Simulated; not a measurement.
## GaN, response to strain

Take GaN in the wurtzite structure (space group P6_3mc, No. 186) as the base.

```
CELL_PARAMETERS angstrom
      3.21861     0.00000     0.00000
     -1.60931     2.78740     0.00000
      0.00000     0.00000     5.24355
ATOMIC_POSITIONS crystal
  Ga 0.66667 0.33333 0.00096
  Ga 0.33333 0.66667 0.50096
  N  0.66667 0.33333 0.62424
  N  0.33333 0.66667 0.12424
```

Cartesian axes are those of the cell as printed.

Strains are applied to the cell and any free atomic positions relax; under biaxial strain the out-of-plane vector relaxes too; under stress the whole cell relaxes.

Levels (PAW, earlier PAW set): PBE (420 eV, without spin-orbit coupling); r2SCAN (500 eV, no spin-orbit coupling).

The base cell above is that of PBE; each level relaxes its own structures.

```json
[
 {"case": "biaxial strain +0.82 %, plane normal [001], relaxed out of plane", "shift of the gap caused by the change, PBE": "-0.08 eV", "shift of the gap caused by the change, r2SCAN": "-0.08 eV"},
 {"case": "isotropic strain +0.86 %", "shift of the gap caused by the change, PBE": "-0.17 eV", "shift of the gap caused by the change, r2SCAN": "-0.18 eV"},
 {"case": "isotropic strain +3.74 %", "shift of the gap caused by the change, PBE": "-0.72 eV", "shift of the gap caused by the change, r2SCAN": "-0.76 eV"},
 {"case": "isotropic strain +4.11 %", "shift of the gap caused by the change, PBE": "-0.79 eV", "shift of the gap caused by the change, r2SCAN": "-0.84 eV"},
 {"case": "uniaxial stress, 1 GPa compression along x", "shift of the gap caused by the change, PBE": "-0.01 eV", "shift of the gap caused by the change, r2SCAN": "-0.01 eV"}
]
```

The two levels differ by at most about 0.05 eV. They put the cases in the same order.

Gaps are Kohn–Sham eigenvalue differences; semilocal functionals usually give less than the measured gap. Stability under load was not tested beyond the relaxation.
